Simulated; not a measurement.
For LaAlO3 (R-3c, No. 167), LDA (plane waves, PAW) gives:

```
Property                          Result
------------------------------  --------
equilibrium lattice constant a   5.301 Å
lattice parameter c             12.934 Å
```

**Question.** What does HSE06 (plane waves, PAW) give for the same quantities?

**Answer.** 
- lattice constant a: 5.357 Å (grows by 1.1 %)
- lattice parameter c: 13.067 Å (grows by 1.0 %)

Changes are worked out from the printed values.

Unless a cell is named, each level is at its own relaxed cell (LDA 10.49, HSE06 10.83 Å³/atom).

The program's density-functional and Hartree–Fock values are scalar-relativistic unless marked +SOC, with PAW data made under PBE.
